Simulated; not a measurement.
A structure of Nb(N,C) alloy cell Nb8CN7 (rock salt start) off equilibrium:

```xyz
16
Lattice="0.0053 4.4618 4.4633 4.4670 0.0034 4.4652 4.4654 4.4620 0.0050" Properties=species:S:1:pos:R:3 pbc="T T T"
Nb    -0.0786    -0.0494    -0.0585
Nb     2.3228     2.2073    -0.0524
Nb     2.3551     0.0336     2.3219
Nb     4.3857     2.2053     2.1929
Nb    -0.0715     2.2069     2.3147
Nb     2.3571     4.5018     2.3253
Nb     2.2000     2.2060     4.3989
Nb     4.3944     4.5315     4.4131
N      2.1589     2.2698     2.1725
N      4.5838     4.4486     2.1954
N      4.4952     2.2468     4.4885
N      6.6314     4.4374     4.5537
N      2.1756     4.4508     4.5488
C      4.4845     6.6999     4.4806
N      4.5886     4.4370     6.6499
N      6.6433     6.7300     6.6560
```

Method: PBE (plane waves to 420 eV, PAW). Spin–orbit coupling is left out; the runs are not spin-polarised. Its k-point mesh 5×5×5, Fermi–Dirac width 0.05 eV.

### Question
What forces act on the atoms (eV/Å, in the order given), and what is the pressure?

### Answer
```csv
atom,Fx,Fy,Fz
Nb1,0.064,0.302,-0.066
Nb2,-0.742,0.015,0.108
Nb3,-0.014,0.358,0.217
Nb4,-0.085,-0.138,0.251
Nb5,0.257,-0.031,-0.574
Nb6,-0.060,-0.019,0.098
Nb7,0.144,-0.163,-0.234
Nb8,0.195,-0.335,0.013
N9,0.078,-0.011,-0.003
N10,-0.089,-0.021,-0.006
N11,-0.155,-0.051,-0.096
N12,0.084,-0.051,-0.002
N13,0.058,-0.017,0.010
C14,0.276,0.140,0.214
N15,-0.098,-0.006,0.019
N16,0.088,0.028,0.050
```

Pressure: -5.79 GPa.
